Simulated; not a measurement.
Mo_Al in wurtzite AlN: one set of geometries, relaxed with PBE, evaluated (PAW, plane waves to 420 eV, 500 eV under r2SCAN) with PBE, r2SCAN.

Set-up: 96-site cell; 2×2×2 shifted k-points; start: the Al site; charged states image-corrected; corrections reach 1.3 eV, so highly charged states may be off by several tenths; flagged in the runs: a host whose relaxation on this sampling wasn't shown to rest, a strain field that reaches the edge of the cell.

```tsv
quantity	PBE	r2SCAN
host gap (eV)	4.03	4.67
ε(+2/+1) above the VBM (eV)	1.14	1.14
ε(+1/0) above the VBM (eV)	2.89	3.30
ε(0/−1) above the VBM (eV)	3.51	3.95
largest moment on one atom at charge +2 (μB)	0.44	0.47
largest moment on one atom at charge +1 (μB)	0.93	0.97
neutral formation energy against fcc Al, bcc Mo (eV)	5.55	5.65
largest moment on one atom at charge 0 (μB)	0.45	0.47
largest moment on one atom at charge −1 (μB)	0.00	0.00
```

PBE narrows the gap by 0.64 eV against r2SCAN, the highest level run, and puts the levels shown 0.28 eV lower above the valence-band maximum on average (from the rounded values).

The program is an electronic-structure code.
